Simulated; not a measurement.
**OH on the 1x1 (111) surface of fluorite (cut with top plane F), one in a 2x2 cell, started at the site 'over F at depth 1.6 Å'**

Host crystal: fluorite, with a band gap (PBE, scalar-relativistic without spin-orbit coupling).

Level of theory: r2SCAN, at the PBE geometry and the start's symmetry (plane waves to 500 eV, PAW).

Model: 38-atom slab, 8.0 Å thick at the start under the adsorbate (thin: gaps and levels are the slab's own), 3x3x1 mesh, Fermi-Dirac 0.01 eV, dipole correction, single point; no symmetry held, on the structure that PBE left; spin-polarised, ending with about 1.0 μB a cell; orders that need a larger cell were not tried, no spin-orbit, no U, no dispersion correction. The program's check for a lower electronic state was not made. It is one chosen start, not shown to be the lowest state of the adsorbate.

| Quantity | Result |
|---|---|
| adsorption energy against H2O(g) − ½ H2(g) at the same level | 2.48 eV |
| gap of the slab on its k-mesh | 2.73 eV |
| highest filled level below the top vacuum level | 7.72 eV |
| change of the step from the bottom to the top vacuum level, against the clean slab | -0.37 eV |
| height of the binding atom over the mean of the host atoms within 0.3 Å of the top one | 2.847 bohr |
| magnetic moment of the cell | 1.00 μB |
| nearest host atoms of the binding atom | F at 2.20 Å, Ca at 2.43 Å, F at 3.03 Å |
| note | in the relaxation the adsorbate left its starting site by 1.6 Å |

A negative adsorption energy means that the adsorbate is more stable on the surface than in its reference.
